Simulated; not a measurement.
Consider the energy of one form of CaTiO3 over another. The value is E(A) − E(B), in meV per atom.

A: CaTiO3 (cubic perovskite, Pm-3m), 5 atoms in the cell; spin state with PBE: run without spin, k-point mesh 10×10×10 on the run's own vectors.
```xyz
5
Lattice="3.8825 0.0000 0.0000 0.0000 3.8825 0.0000 0.0000 0.0000 3.8825" Properties=species:S:1:pos:R:3 pbc="T T T"
Ca     1.9412     1.9412     1.9412
Ti     0.0000     0.0000     0.0000
O      0.0000     1.9412     0.0000
O      1.9412     0.0000     0.0000
O      0.0000     0.0000     1.9412
```

B: CaTiO3 (Pnma), 20 atoms in the cell; spin state with PBE: run without spin, k-point mesh 6×6×5 on the run's own vectors.
```cif
data_Ca4O12Ti4
_chemical_formula_sum 'Ca4 Ti4 O12'
_space_group_name_H-M_alt 'Pnma'
_space_group_IT_number 62
_space_group_name_Hall '-P 2ac 2n'
_cell_length_a 5.49772
_cell_length_b 7.68063
_cell_length_c 5.39562
_cell_angle_alpha 90.000
_cell_angle_beta 90.000
_cell_angle_gamma 90.000
loop_
_atom_site_label
_atom_site_type_symbol
_atom_site_symmetry_multiplicity
_atom_site_Wyckoff_symbol
_atom_site_fract_x
_atom_site_fract_y
_atom_site_fract_z
_atom_site_occupancy
Ca1 Ca 4 c 0.45688 0.25000 0.49106 1
Ti1 Ti 4 b 0.00000 0.00000 0.50000 1
O1 O 4 c 0.02016 0.25000 0.57801 1
O2 O 8 d 0.20963 0.04095 0.20890 1
```

Plane-wave PAW calculations with the program, its default PAW set, cutoff 420 eV. The structures are at rest with PBE; other levels are single points on them. Neutral cells; Fermi-Dirac smearing of at most 0.05 eV in the solids, energies taken to zero width. The lattices are those relaxed with PBE, so at other levels the solids can be strained, which adds to the spread. Larger cells are relaxed from a start prepared with the learned potential CHGNet, on a coarser mesh till forces fall under 0.03 eV/Å, which some starts already meet. The PAW files were made for PBE and serve at the other functionals too. Space groups of crystals are read within 0.01 Å. No zero-point or thermal terms. Cells are local rest points, mostly with their start's symmetry. No phonons were computed, so the higher form may be unstable once its symmetry is let go.

Question: What is the computed value (PBEsol)?

Answer: 70 meV/atom for A less B, so CaTiO3 (Pnma) (B) lies lower.

Question: How does the value move with the functional?

Answer: 
```
Method  value (meV/atom)  less PBEsol
------  ----------------  -----------
LDA                   80           10
```

The levels shown span 10 meV/atom, from PBEsol (70) to LDA (80).
